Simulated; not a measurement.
NiAs-type NiAs was calculated with PBEsol-D3(BJ) (PAW).

Settings: plane-wave cutoff 520 eV, 18×18×12 k mesh (along the axes of the cell as run), Fermi–Dirac smearing 0.05 eV, no spin polarisation, scalar-relativistic PAW data made under PBE.

Cell (relaxed at this level):

```cif
data_As2Ni2
_chemical_formula_sum 'Ni2 As2'
_space_group_name_H-M_alt 'P 1'
_space_group_IT_number 1
_cell_length_a 3.55728
_cell_length_b 3.55728
_cell_length_c 4.89985
_cell_angle_alpha 90.000
_cell_angle_beta 90.000
_cell_angle_gamma 120.000
loop_
_space_group_symop_operation_xyz
  'x, y, z'
loop_
_atom_site_label
_atom_site_type_symbol
_atom_site_fract_x
_atom_site_fract_y
_atom_site_fract_z
_atom_site_occupancy
Ni1 Ni 0.00000 0.00000 0.50000 1
Ni2 Ni 0.00000 0.00000 0.00000 1
As1 As 0.33333 0.66667 0.25000 1
As2 As 0.66667 0.33333 0.75000 1
```

Question: Estimate the bulk modulus B0 and pressure derivative B′ of the bulk modulus that the calculation returns.

Answer: 
- bulk modulus B0: 167 GPa
- pressure derivative B′ of the bulk modulus: 4.9

The run finds no gap.

Note: the bulk modulus comes from volumes at which shape and atoms were relaxed.

The computed numbers hold no vibrational or temperature effects.

The program is an electronic-structure code.
